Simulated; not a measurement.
**What N on a P site, symmetric start does to MoP**

The reference is a 20-atom supercell of MoP (space group P-6m2, No. 187; a = 3.206 Å, c = 3.174 Å) at its relaxed geometry.

The change: a neutral N on a P site, symmetric start, atoms relaxed at fixed cell.

Calculations: PBEsol, no spin-orbit coupling, earlier PAW set. Settings: 6×6×5 k-points, 0.05 eV Fermi–Dirac smearing.

```json
{
 "pressure": "-6.8 GPa (base 0.0 GPa)",
 "largest_displacement_of_a_host_atom_from_its_site_in_the_perfect_cell": "0.12 Å",
 "mean_distance_from_the_defect_site_to_its_nearest_host_atoms": "4.41 bohr (base 4.61 bohr)"
}
```

The cell is small, so the values are those of an ordered compound at a high defect concentration; dilute-limit values will differ. The defect started on the P site itself; the supercell with N has no symmetry (P1), so none held the atoms in place. The final runs are not spin-polarised. The defect cell is not spin-polarised.
